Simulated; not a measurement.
Consider V₂GeC (space group P6_3/mmc, No. 194; a cell from a computed database, its experimental status unchecked).

```yaml
crystal:
  lattice:
    - [2.96898, 0.00000, 0.00000]
    - [-1.48449, 2.57121, 0.00000]
    - [0.00000, 0.00000, 12.08685]
  atoms:
    - { symbol: V, position: [0.66667, 0.33333, 0.58814] }
    - { symbol: V, position: [0.33333, 0.66667, 0.41186] }
    - { symbol: V, position: [0.33333, 0.66667, 0.08814] }
    - { symbol: V, position: [0.66667, 0.33333, 0.91186] }
    - { symbol: Ge, position: [0.66667, 0.33333, 0.25000] }
    - { symbol: Ge, position: [0.33333, 0.66667, 0.75000] }
    - { symbol: C, position: [0.00000, 0.00000, 0.50000] }
    - { symbol: C, position: [0.00000, 0.00000, 0.00000] }
```

Cartesian axes are those of the cell as printed.

Computed with PBEsol, no SOC.

Base values:

Shortest interatomic distance: 2.018 Å

It is then changed as follows: uniaxial strain ε_zz = −3.53 %, all other strain components held at zero; the atoms relax in the strained cell.

Q: Estimate the effect on the shortest interatomic distance.

A: The shortest interatomic distance falls by 0.010 Å, from 2.018 Å to 2.008 Å.

Q: Predict the new energy relative to the base.

A: The energy increases by 15 meV/atom.

Without a gap, meshes like the base's 18×18×4 leave anisotropic stresses uncertain by several tenths of a GPa, and small strain energies with them. Whether these cells are dynamically stable was not tested. Starting moments died away, wholly or in part, for the base; another magnetic solution may exist. All final runs are without spin polarisation.
